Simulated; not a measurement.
Base system: GaSb in the zinc blende structure (space group F-43m, No. 216).

```yaml
crystal:
  lattice:
    - [0.00000, 3.06618, 3.06618]
    - [3.06618, 0.00000, 3.06618]
    - [3.06618, 3.06618, 0.00000]
  atoms:
    - { symbol: Ga, position: [0.00000, 0.00000, 0.00000] }
    - { symbol: Sb, position: [0.25000, 0.25000, 0.25000] }
```

Cartesian axes are those of the cell as printed.

All numbers come from Kohn–Sham DFT with the r2SCAN functional, run with PAW and 500 eV plane waves, no SOC.

Strains are applied to the cell and any free atomic positions relax.

One change was made to it. Results:

The shortest interatomic distance rises by 0.0133 Å (2.655 Å → 2.669 Å); the valley order (the lowest conduction-band minima on the path, energy above the VBM, named in the base's zone) becomes Γ 0.27 eV; L along [111] 0.61 eV; a point along [010], about 0.9 Å⁻¹ from Γ 1.04 eV; a point along [001], about 0.9 Å⁻¹ from Γ 1.17 eV (base: Γ 0.41 eV; L along ⟨111⟩ 0.68 eV; a point along ⟨100⟩, about 0.9 Å⁻¹ from Γ 1.10 eV); the energy goes up by 1.7 meV/atom.

Problem. Which of these changes matches the shifts?
(A) uniaxial strain ε_zz = +0.50 %
(B) uniaxial strain ε_zz = +1.50 %
(C) uniaxial strain ε_zz = +3.00 %
(D) uniaxial strain ε_zz = +2.00 %

Solution. B, uniaxial strain ε_zz = +1.50 %. For comparison, the valley order in the other runs: uniaxial strain ε_zz = +0.50 % gives Γ 0.36 eV; L along [111] 0.66 eV; a point along [010], about 0.9 Å⁻¹ from Γ 1.08 eV; a point along [001], about 0.9 Å⁻¹ from Γ 1.12 eV; uniaxial strain ε_zz = +3.00 % gives Γ 0.12 eV; L along [111] 0.54 eV; a point along [010], about 0.9 Å⁻¹ from Γ 0.99 eV; a point along [001], about 0.9 Å⁻¹ from Γ 1.24 eV; uniaxial strain ε_zz = +2.00 % gives Γ 0.22 eV; L along [111] 0.59 eV; a point along [010], about 0.9 Å⁻¹ from Γ 1.02 eV; a point along [001], about 0.9 Å⁻¹ from Γ 1.19 eV.

With Sb present, leaving out spin-orbit coupling can change the band edges. The levels and masses belong to the bands next to the band gap. No phonon test of stability was made.
